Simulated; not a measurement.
```xyz
20
Lattice="5.0176 0.0000 0.0000 -2.5088 4.3454 0.0000 0.0000 0.0000 28.0630" Properties=species:S:1:pos:R:3 pbc="T T T"
B      0.0005     1.4487     8.7244
B     -1.2545     3.6206     8.7244
B      2.5088     1.4485     8.7241
B      1.2540     3.6215     8.7244
N      1.2548     0.7238     8.7193
N      0.0000     2.8969     8.7173
N      3.7634     0.7248     8.7193
N      2.5082     2.8968     8.7193
Al    -0.8371     4.3478    12.2508
Al     1.6751     2.8964    12.2508
Al    -0.8380     1.4466    12.2508
Al     2.5088     1.4485    14.5008
Al     2.5088     4.3454    14.5004
Al     0.0000     2.8969    14.5003
Al     0.8363     4.3454    16.6980
Al    -1.6725     2.8969    16.6980
Al     0.8363     1.4485    16.6980
Al    -0.8363     4.3454    18.9522
Al     1.6725     2.8969    18.9522
Al    -0.8363     1.4485    18.9522
```

Level of theory: PBE+D3(BJ) (plane waves to 420 eV, PAW). Scalar-relativistic, without spin–orbit coupling. Its k-point mesh 9×9×1, Fermi–Dirac width 0.05 eV. A dipole correction is on.

**Question.** Name the layers and their stacking, and give its binding and band alignment.

**Answer.** Al-slab (√3×√3) on hBN (2×2), the two lattices turned by 30° to each other, started at a shift of (2/3,1/3) (layers strained to one cell); the local minimum reached from a spacing of 2.1 Å, and a start from farther apart ends at practically the same spacing and energy.
The step of the vacuum level across the stack (top less bottom) comes out as +0.45 eV. The in-plane strain of Al-slab against the same thin slab relaxed alone is +5.0 % and the interaction energy of the frozen layers comes out as -18.1 meV/Å². The end of the far start of the same cell is spacing 3.52 Å, energy 0.0 meV/Å² against this one and the interaction energy without the D3 term at this geometry is +2.3 meV/Å². The work functions of the lower and upper faces is 3.39 and 3.84 eV, the electron and hole barriers of hBN, by shifting the isolated sheet's edges rigidly with the potential inside it is 2.20 and 2.48 eV and the work function of the free Al-slab face comes out as 3.87 eV. The electron barrier by the Schottky–Mott rule, from the layers frozen as in the stack comes out as 2.75 eV.
